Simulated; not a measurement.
(In,Cd)(P,S): CdInPS

A 16-atom cell of (In,Cd)(P,S) started in the zinc blende structure, site fractions In 0.500, Cd 0.500, P 0.500, S 0.500, short-range order 0.00 among the nearest mixed sites (0 is random, a negative value favours unlike neighbours), space group R3m at the end, an ordered arrangement that its symmetry holds.

The mixing enthalpy is taken against the end members in the zinc blende type (which need not be the stable form of CdS), relaxed in the same cell and mesh.

Calculation: PBE (plane waves to 420 eV, PAW). No spin–orbit coupling; PBE gaps are too small against experiment. Its k-point mesh 4×4×4, Fermi–Dirac width 0.01 eV.

```
Quantity                                                                                           Value
----------------------------------------------------------  --------------------------------------------
volume per atom                                                                                 26.79 Å³
Cd–P bonds (within 1.22 times the sum of covalent radii)    2.516 Å on average, from 2.461 to 2.551 (10)
In–S bonds (within 1.22 times the sum of covalent radii)    2.654 Å on average, from 2.599 to 2.790 (10)
Cd–S bonds (within 1.22 times the sum of covalent radii)     2.712 Å on average, from 2.704 to 2.721 (6)
In–P bonds (within 1.22 times the sum of covalent radii)     2.529 Å on average, from 2.514 to 2.545 (6)
mixing enthalpy per site of the first mixed sublattice                                           245 meV
departure of the mean lattice parameter from Vegard's line                                        +0.7 %
PBE gap over the mesh and listed points off it                                       closed or nearly so
```

```xyz
16
Lattice="0.0000 6.0127 6.0127 6.0127 0.0000 6.0127 5.9560 5.9560 0.0566" Properties=species:S:1:pos:R:3 pbc="T T T"
Cd     0.1351     0.1351    -0.0353
Cd     2.9091     2.9091     0.0972
Cd     3.0416     0.1351     2.8712
In     5.8723     2.9540     3.1467
Cd     0.1351     3.0416     2.8712
In     2.9540     5.8723     3.1467
In     3.1370     3.1370     5.8820
In     5.8723     5.8723     6.0650
P      1.4882     1.4882     1.5182
S      4.5109     4.5109     1.5728
P      4.4647     1.4189     4.5543
S      7.4462     4.5109     4.5081
P      1.4189     4.4647     4.5543
S      4.5109     7.4462     4.5081
P      4.4647     4.4647     7.6001
S      7.4825     7.4825     7.5492
```
